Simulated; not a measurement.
The reference is Au in the fcc (Cu type) structure (space group Fm-3m, No. 225; a = 4.083 Å; relaxed with 0.1 eV smearing).

Structures relaxed with the program, PBEsol, PAW, cutoff 420 eV, no SOC.

Base:

Simulated powder pattern, Co Kα, λ = 1.79026 Å (kinematic, ideal powder, no thermal factors, no anomalous dispersion; the 10 strongest lines at most, above 2 %, up to 2θ = 90°):

| 2θ (°) | I/Imax (%) | hkl |
|---|---|---|
| 44.63 | 100 | (111) |
| 52.01 | 49 | (200) |
| 76.65 | 33 | (220) |

Now apply this change: every lattice vector is shortened by 0.50 %, atoms relaxed at fixed cell.

After the change:

Simulated powder pattern, Co Kα, λ = 1.79026 Å (kinematic, ideal powder, no thermal factors, no anomalous dispersion; the 10 strongest lines at most, above 2 %, up to 2θ = 90°):

```csv
2θ (°),I/Imax (%),hkl
44.87,100,(111)
52.29,49,(200)
77.10,33,(220)
```

The indices refer to the base's conventional cell; one index is shown for lines that coincide.

The cells carry an imposed strain or load. Stability against distortions was not tested.
